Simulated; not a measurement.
## TiH2 (I4/mmm, No. 139; start mp-24726; the tetragonal low-temperature phase, a distorted fluorite structure): properties by level of theory

```csv
level (code),lattice parameter a (Å),c axis length (Å)
LDA,3.149,4.114
PBE,3.198,4.218
PBE-D3(BJ),3.162,4.121
PBE-D4,3.170,4.170
```

Caveats: the relaxation could not lower the start's symmetry, so the cell can be a saddle point above a distorted one (LDA, PBE, PBE-D3(BJ), PBE-D4). The program's density-functional and Hartree–Fock values are scalar-relativistic unless marked +SOC, with PAW data made under PBE.

Computed values are for the static lattice.

The start mp-24726 is a Materials Project structure.

The program is a first-principles code.
